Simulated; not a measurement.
A computed series for Nb: response to strain

The reference is Nb in the bcc (W type) structure (space group Im-3m, No. 229; a = 3.310 Å). Axes: x, y, z lie along the cube axes.

Strains are applied to the cell and any free atomic positions relax; under biaxial strain the out-of-plane vector relaxes too; under stress the whole cell relaxes.

Calculations: PBE (PAW, without spin-orbit coupling).

Notes on the quantities. energy relative to the base: free energy F; pressure: mean of the normal stresses, compression positive.

| case | energy relative to the base | space group | shortest interatomic distance | pressure |
|---|---|---|---|---|
| base | 0 meV/atom | Im-3m (No. 229) | 2.866 Å | 0.0 GPa |
| biaxial strain +3.81 %, plane normal [001], relaxed out of plane | +31 meV/atom | I4/mmm (No. 139) | 2.899 Å | -4.4 GPa |
| isotropic strain −1.37 % | +17 meV/atom | Im-3m (No. 229) | 2.827 Å | 7.6 GPa |
| uniaxial strain ε_xx = −0.28 % | +0.1 meV/atom | I4/mmm (No. 139) | ___ | ___ |
| uniaxial strain ε_yy = +3.59 % | +17 meV/atom | I4/mmm (No. 139) | 2.901 Å | -5.5 GPa |
| uniaxial stress, 0.5 GPa tension along z | +0.1 meV/atom | I4/mmm (No. 139) | 2.867 Å | – |

### Question
Complete the table.

### Answer

- uniaxial strain ε_xx = −0.28 %, shortest interatomic distance: 2.864 Å
- uniaxial strain ε_xx = −0.28 %, pressure: 0.5 GPa

Without a gap, meshes like the base's 20×20×20 leave anisotropic stresses uncertain by several tenths of a GPa, and small strain energies with them. Stability under load was not tested beyond the relaxation. The final runs are not spin-polarised.
